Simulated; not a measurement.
A computed series for CdSe: response to strain

The reference is CdSe in the zinc blende structure (space group F-43m, No. 216; a = 6.082 Å).

Strains are applied to the cell and any free atomic positions relax.

Method: plane-wave PAW DFT at the PBEsol level (unnamed code 420 eV), no spin-orbit coupling.

```json
[
 {"isotropic strain (%)": "-1.98", "band gap (eV)": "0.60"},
 {"isotropic strain (%)": "-0.3", "band gap (eV)": "?"},
 {"isotropic strain (%)": "0", "band gap (eV)": "0.48"},
 {"isotropic strain (%)": "1.21", "band gap (eV)": "0.41"},
 {"isotropic strain (%)": "4.09", "band gap (eV)": "0.25"},
 {"isotropic strain (%)": "4.66", "band gap (eV)": "0.22"}
]
```

Problem. Fit E_g = E₀ + Dε (ε in %) to the rows shown and predict the withheld row.

Solution. Least squares on the printed values gives E₀ = 0.48 eV, D = -57.0 meV per % of strain (largest residual 0.00 eV); this predicts 0.50 eV, and the run gives 0.50 eV, in agreement.

No phonon test of stability was made. The zero or small gap of CdSe under isotropic strain +4.09 % and CdSe under isotropic strain +4.66 % can change with the level of theory.
